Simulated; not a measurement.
# Effect of uniaxial strain ε_xx = −1.00 % on PtS2

Base system: PtS$_{2}$ in the CdI2 type structure (space group P-3m1, No. 164; a = 3.560 Å, c = 4.382 Å; layered; relaxed with 0.1 eV smearing). Axes: x lies along a and z along c of the hexagonal cell.

One thing is altered: uniaxial strain ε_xx = −1.00 %, all other strain components held at zero, atoms relaxed at fixed cell.

All numbers come from PBEsol-D3(BJ), PAW, 420 eV (spin-orbit coupling left out). Settings: 19×19×13 k-points, 0.1 eV Fermi–Dirac smearing.

- Volume per atom = 15.87 Å³ (base 16.03 Å³)
- Space group = C2/m (No. 12) (base P-3m1 (No. 164))
- Shortest interatomic distance = 2.367 Å (base 2.374 Å)
- Energy relative to the base (free energy F) = +1.4 meV/atom
- Pressure (mean of the normal stresses, compression positive) = 1.3 GPa (base 0.0 GPa)
- Band gap = zero (base zero)
- Stress (xx, yy, zz, yz, xz, xy; compression positive) = (2.7, 0.8, 0.5, -0.4, 0.0, 0.0) GPa

Stability against distortions was not tested. The final runs are not spin-polarised. This level draws the layers of PtS2 much too close together: the real crystal has a clearly longer c and is a semiconductor. The zero gap and the stresses given here belong to this compressed layer spacing.
